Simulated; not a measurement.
Results of r²SCAN (PAW) for antifluorite Na2Te.

Settings: plane-wave cutoff 560 eV, 8×8×8 k mesh, Fermi–Dirac smearing 0.01 eV, scalar-relativistic PAW data made under PBE.

Cell (measured lattice):

Na$_{2}$Te has the cubic space group Fm-3m (No. 225), the anti-fluorite structure, Pearson symbol cF12. Cell: a = b = c = 7.300 Å, α = β = γ = 90.00°. Na on 8c sees 4 Te at 3.161 Å (tetrahedral). Te on 4a sees 8 Na at 3.161 Å (cubic). (Neighbours: up to the widest gap in distance over summed covalent radii, below 1.35, at either atom; cation-cation and far metal-metal contacts left out.)
(The calculation used a cell of 3 atoms; values per cell refer to that cell.)

Problem. What does this level give for the band gap?

Solution. 
* **band gap**: 2.64 eV

Note: cell and atoms aren't relaxed at this level.

Spin–orbit coupling is not included; with these elements it can move the gap by several tenths of an eV or more.

Static lattice: no zero-point or thermal effects.
